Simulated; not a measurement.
**wurtzite BeO (1 0 0) on zinc-blende BN (1 1 1) (film strained to the substrate, faces as cut)**

A periodic stack without vacuum, wurtzite BeO (1 0 0) on zinc-blende BN (1 1 1) (film strained to the substrate, faces as cut): substrate slab B14N14, film Be10O10, surface cells [[-1, 2], [-1, 0]] and [[0, 1], [-1, 0]], film strained by -5.5 and +0.8 %, faces N/B and BeO/BeO as cut (like faces can put a slab off its formula).

The start was prepared with a machine-learned potential, and the result is one local minimum, with the in-plane cell held and forces under 0.04 eV/Å; the film can end far from its bulk form.

Values marked by level come from PBE (plane waves to 420 eV, PAW); HSE06 (plane waves to 420 eV, PAW). Geometries and values that name no level are of the first. Scalar-relativistic, without spin–orbit coupling; PBE gaps are too small against experiment. Its k-point mesh 5×9×1, Fermi–Dirac width 0.05 eV. HSE06 ran on meshes of its own (9×9×9, 7×4×7); its edges and gaps are taken over the mesh and over extra points off it, mostly where PBE has its edges.

- interface area: 11.4 Å²
- period: 27.32 Å
- gaps between the outermost planes at the two interfaces: 1.18 and 0.94 Å
- B–Be contacts across the interfaces within 1.22 times the sum of covalent radii: 2, mean 1.99 Å
- Be–N contacts across the interfaces within 1.22 times the sum of covalent radii: 2, mean 1.76 Å
- B–O contacts across the interfaces within 1.22 times the sum of covalent radii: 1, mean 1.40 Å
- N–O contacts across the interfaces within 1.22 times the sum of covalent radii: 1, mean 1.41 Å
- two interfaces: unlike, so that offsets are their mean
- valence offset, film less substrate (PBE, at the middle of a substrate layer that carries a field): -1.46 eV
- valence offset, film less substrate (HSE06 edges on the PBE line-up, at the middle of a substrate layer that carries a field): -1.90 eV
- conduction offset (HSE06 edges on the PBE line-up, at the middle of a substrate layer that carries a field): +1.62 eV
- spin-polarised check at this geometry: keeps a moment, energy -0.01 eV
- slope of the mean potential energy in the substrate: +9.1 MV/cm × e

```yaml
crystal:
  lattice:
    - [4.43949, 0.00000, -0.02282]
    - [0.00003, 2.56314, 0.00477]
    - [0.22318, -1.23075, 27.32070]
  atoms:
    - { symbol: B, position: [0.83030, 0.37060, 0.07241] }
    - { symbol: B, position: [0.35011, 0.93038, 0.07476] }
    - { symbol: B, position: [0.51317, 0.44432, 0.15186] }
    - { symbol: B, position: [0.01147, 0.93096, 0.15007] }
    - { symbol: B, position: [0.17631, 0.47162, 0.22749] }
    - { symbol: B, position: [0.67868, 0.97429, 0.22775] }
    - { symbol: B, position: [0.84269, 0.50847, 0.30424] }
    - { symbol: B, position: [0.34282, 0.00800, 0.30434] }
    - { symbol: B, position: [0.50950, 0.54360, 0.38131] }
    - { symbol: B, position: [0.00652, 0.04339, 0.38061] }
    - { symbol: B, position: [0.17172, 0.57789, 0.45567] }
    - { symbol: B, position: [0.67404, 0.07979, 0.45985] }
    - { symbol: B, position: [0.95643, 0.61378, 0.53341] }
    - { symbol: B, position: [0.25719, 0.11194, 0.52990] }
    - { symbol: N, position: [0.42470, 0.09740, 0.02120] }
    - { symbol: N, position: [0.73448, 0.22430, 0.01634] }
    - { symbol: N, position: [0.01059, 0.89340, 0.08971] }
    - { symbol: N, position: [0.51204, 0.42912, 0.09588] }
    - { symbol: N, position: [0.68031, 0.94982, 0.17026] }
    - { symbol: N, position: [0.17683, 0.44295, 0.16936] }
    - { symbol: N, position: [0.34367, 0.98094, 0.24634] }
    - { symbol: N, position: [0.84396, 0.48238, 0.24666] }
    - { symbol: N, position: [0.00854, 0.01700, 0.32305] }
    - { symbol: N, position: [0.50961, 0.51685, 0.32330] }
    - { symbol: N, position: [0.67557, 0.05251, 0.40060] }
    - { symbol: N, position: [0.17314, 0.55186, 0.39909] }
    - { symbol: N, position: [0.33716, 0.08689, 0.47530] }
    - { symbol: N, position: [0.84126, 0.58832, 0.47839] }
    - { symbol: Be, position: [0.44159, 0.63349, 0.57673] }
    - { symbol: Be, position: [0.93240, 0.65871, 0.63195] }
    - { symbol: O, position: [0.79247, 0.63367, 0.57715] }
    - { symbol: O, position: [0.30462, 0.65913, 0.63241] }
    - { symbol: Be, position: [0.43186, 0.17272, 0.66188] }
    - { symbol: Be, position: [0.92980, 0.19857, 0.71942] }
    - { symbol: O, position: [0.80549, 0.17299, 0.66313] }
    - { symbol: O, position: [0.30474, 0.19950, 0.71933] }
    - { symbol: Be, position: [0.42982, 0.71325, 0.74878] }
    - { symbol: Be, position: [0.92878, 0.73714, 0.80661] }
    - { symbol: O, position: [0.80434, 0.71247, 0.75027] }
    - { symbol: O, position: [0.30335, 0.74180, 0.80633] }
    - { symbol: Be, position: [0.42821, 0.25638, 0.83576] }
    - { symbol: Be, position: [0.92786, 0.27005, 0.89385] }
    - { symbol: O, position: [0.80304, 0.24995, 0.83749] }
    - { symbol: O, position: [0.30177, 0.29259, 0.89321] }
    - { symbol: Be, position: [0.42866, 0.80945, 0.92292] }
    - { symbol: Be, position: [0.90326, 0.76419, 0.98181] }
    - { symbol: O, position: [0.79950, 0.77771, 0.92479] }
    - { symbol: O, position: [0.27560, 0.91139, 0.97867] }
```
